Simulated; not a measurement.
## GaAs with two functionals, Ga interstitial

Base system: an 8-atom supercell of GaAs in the zinc blende structure (space group F-43m, No. 216; a = 5.746 Å) at its relaxed geometry.

(Cell as relaxed with PBE.)

Levels (PAW): PBE (420 eV, no SOC); r2SCAN (500 eV, no SOC).

Each level relaxes its own structure.

Now apply this change: one Ga atom is added in an open site, starting 2.49 Å from the nearest host atom, atoms relaxed at fixed cell, starting from a slightly rattled geometry.

| quantity | PBE | r2SCAN |
|---|---|---|
| final site of the added atom | 4 As at 2.57 Å (tetrahedral) | ? |
| pressure | 9.6 GPa | ? |
| largest displacement of a host atom from its site in the perfect cell | 0.08 Å | ? |

Question: What does r2SCAN give?

Answer: 
- final site of the added atom, r2SCAN: 4 As at 2.53 Å (tetrahedral)
- pressure, r2SCAN: 11.0 GPa
- largest displacement of a host atom from its site in the perfect cell, r2SCAN: 0.08 Å

Both leave the added atom in the tetrahedral site with four As neighbours, slightly closer in r2SCAN's smaller cell; PBE's pressure lies 1.46 GPa below r2SCAN's; the two agree on the largest displacement of a host atom from its site in the perfect cell. Neither level is exact; r2SCAN is the comparison here, not a measurement.

The magnetic state is the one reached from the starting moments; the real material's order can differ, and small cells can't hold many antiferromagnetic ones. The cell is small, so the values are those of an ordered compound at a high defect concentration; dilute-limit values will differ. A case with no gap was solved on a k-mesh chosen for an insulator, which is coarse for it. Starting moments died away, wholly or in part, for Ga interstitial (started 2.49 Å from the nearest host atom) and Ga interstitial (started 2.45 Å from the nearest host atom); another magnetic solution may exist.
